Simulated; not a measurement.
**Computed paths: interstitial Sb in zinc-blende AlSb, charge state +1**

Defect: interstitial Sb in zinc-blende AlSb, charge state +1. Calculation: PBE, PAW (plane waves to 420 eV).

Cell of 64 host sites held at the relaxed PBE lattice; one k-point at (0.250, 0.250, 0.250); Fermi-Dirac width 0.01 eV, spin-restricted; finite-size errors left in. Energies are static. Spin-orbit coupling is left out. The charge state is imposed; whether it is stable for some Fermi level was not computed. Sites that were not tried may lie lower.

Barriers: single points on a 2×2×2 k-point mesh shifted by half a step at the bands' geometries (they differ from the bands' own by up to 0.17 eV, and are uncertain by about as much).

```tsv
Route	Start site over the lowest site run (eV)	Hop (Å)	Forward barrier (eV)	Backward barrier (eV)	Neighbours at the start	Neighbours at the saddle	Saddle order	Forward, on the band's own sampling (eV)
several atoms move together, Sb the farthest	0.22	1.23	0.04	0.25	Al at 2.66, 2 Al at 2.85, Al at 2.93; 2 Sb at 3.06, 2 Sb at 3.21, 2 Sb at 3.44 Å	Al at 2.66, Al at 2.88, Al at 2.90, Al at 2.98; Sb at 2.91, Sb at 2.96, Sb at 3.34, Sb at 3.39, Sb at 3.42 Å	not checked	0.11
one Sb atom jumps by itself	0.22	1.73	0.30	0.23	Al at 2.66, 2 Al at 2.85, Al at 2.93; 2 Sb at 3.06, 2 Sb at 3.21, 2 Sb at 3.44 Å	Al at 2.80, 2 Al at 2.82, Al at 3.15; 2 Sb at 2.91, Sb at 2.93 Å	not checked, on a symmetry element	0.20
```

Paths come from CI-NEB runs.  A band can be held on a symmetry element, so unchecked saddle points there may be too high. A further band (several atoms move together, Sb the farthest, 1.59 Å) gave 0.14 eV forward on its own sampling, 0.25 eV above the lowest site run, but the program raised a doubt about an end point of the band, so it is not taken as a result. A further band (several atoms move together, Sb the farthest, 1.19 Å) gave 0.068 eV forward on its own sampling, 0.18 eV above the lowest site run, but a shoulder points to a second hump between its images, so it is not taken as a result.

The whole set of runs took about 5 core-hours (a rough figure).
